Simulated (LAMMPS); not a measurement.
Size series of Ge (diamond structure), shape sphere, heated in steps. The energies above bulk are at 0 K, before heating, when the cut surfaces have not yet rearranged.

Computed with classical MD, pair style tersoff, file SiCGe.tersoff (SiCGe.tersoff-Si(D)-Ge), run in LAMMPS.

| atoms | energy above bulk (eV/atom) |
|---|---|
| 87 | 0.813 |
| 163 | 0.662 |
| 1436 | 0.319 |

Fit a straight line, y = a + b x^(-1/3), to these rows (x is the first column, y the second) and predict the run at x = 633.

Least squares gives a = -0.00039941 and b = 3.609. At x = 633 the fit predicts 0.420 eV/atom. The run itself gave 0.441 eV/atom, so the fit is 4.8 % low.

Caution (2 of the 4 runs): the potential energy dips on heating as the particle rearranges, so no melting point is read from it.
